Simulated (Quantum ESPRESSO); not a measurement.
Input and output of a self-consistent single point for ZrO2 (P2_1/c, 12 atoms in the cell) (Quantum ESPRESSO).

Computed with PBEsol, GBRV 1.5 ultrasoft (PBESOL) pseudopotentials (plane waves; Quantum ESPRESSO).

```
CELL_PARAMETERS angstrom
      5.15399     0.00000     0.00000
      0.00000     5.22811     0.00000
     -0.87387     0.00000     5.25757
ATOMIC_POSITIONS crystal
  Zr 0.72369 0.95785 0.79040
  Zr 0.27631 0.04215 0.20960
  Zr 0.27631 0.45785 0.70960
  Zr 0.72369 0.54215 0.29040
  O  0.06921 0.16629 0.84383
  O  0.93079 0.83371 0.15617
  O  0.93079 0.66629 0.65617
  O  0.06921 0.33371 0.34383
  O  0.55070 0.25742 0.02140
  O  0.44930 0.74258 0.97860
  O  0.44930 0.75742 0.47860
  O  0.55070 0.24258 0.52140
```

Reference input (self-consistent single point, DFT, PBEsol, plane waves, GBRV 1.5 ultrasoft (PBESOL) pseudopotentials): ecutwfc = 40 Ry; ecutrho = 320 Ry; occupations = fixed; potentials = {Zr: zr_pbesol_v1.uspp.F.UPF, O: o_pbesol_v1.2.uspp.F.UPF}; K_POINTS = automatic 3 3 3 1 1 1; nbnd = 52; conv_thr = 1e-11 Ry; mixing_beta = 0.4. This run's input differs from it in these lines:

```diff
@@ -43,3 +43,3 @@
 K_POINTS automatic
-3 3 3  1 1 1
+3 3 3  0 0 0
```

The program printed (abridged):

```
     Self-consistent Calculation

     iteration #  1     ecut=    40.00 Ry     beta= 0.40

---- Real-time Memory Report at c_bands before calling an iterative solver
           337 MiB given to the printing process from OS
            99 MiB allocation reported by mallinfo(arena+hblkhd)
------------------

     negative rho (up, down):  2.496E-01 0.000E+00

     total energy              =    -655.10490744 Ry
     estimated scf accuracy    <       4.18497848 Ry

     iteration #  2     ecut=    40.00 Ry     beta= 0.40

---- Real-time Memory Report at c_bands before calling an iterative solver
   [... lines left out ...]
           413 MiB given to the printing process from OS
           141 MiB allocation reported by mallinfo(arena+hblkhd)
------------------

     negative rho (up, down):  2.603E-01 0.000E+00

     total energy              =    -656.28283237 Ry
     estimated scf accuracy    <          5.9E-11 Ry

     iteration # 16     ecut=    40.00 Ry     beta= 0.40

---- Real-time Memory Report at c_bands before calling an iterative solver
           414 MiB given to the printing process from OS
           141 MiB allocation reported by mallinfo(arena+hblkhd)
------------------

     negative rho (up, down):  2.603E-01 0.000E+00
     End of self-consistent calculation

     highest occupied, lowest unoccupied level (ev):    10.3569   14.0626

!    total energy              =    -656.28283237 Ry
     estimated scf accuracy    <          9.4E-12 Ry

     convergence has been achieved in  16 iterations

     negative rho (up, down):  2.603E-01 0.000E+00

     Forces acting on atoms (cartesian axes, Ry/au):

     atom    1 type  1   force =    -0.00168713   -0.00262209    0.00056583
     atom    2 type  1   force =     0.00168713    0.00262209   -0.00056583
     atom    3 type  1   force =     0.00168713   -0.00262209   -0.00056583
     atom    4 type  1   force =    -0.00168713    0.00262209    0.00056583
     atom    5 type  2   force =    -0.00035566   -0.00033873    0.00112190
     atom    6 type  2   force =     0.00035566    0.00033873   -0.00112190
   [... lines left out ...]
     Total force =     0.007522     Total SCF correction =     0.000001
   [... lines left out ...]

     negative rho (up, down):  2.603E-01 0.000E+00
          total   stress  (Ry/bohr**3)                   (kbar)     P=      -31.45
  -0.00021095   0.00000000  -0.00002433          -31.03        0.00       -3.58
   0.00000000  -0.00021096   0.00000000            0.00      -31.03        0.00
  -0.00002433   0.00000000  -0.00021955           -3.58        0.00      -32.30

   JOB DONE.
```

The run converged in 16 iterations. Against the reference run the free energy stays essentially unchanged (within 1 meV/atom), the pressure stays at -3.15 GPa, the largest force hardly changes (0.080 to 0.081 eV/Å) and the gap on the mesh goes from 3.885 to 3.706 eV.

The starting cell comes from a database of computed structures (which also holds hypothetical and non-ambient phases and stackings), without a prior relaxation at this level.

Cost on one core of a shared machine: roughly 70 s.
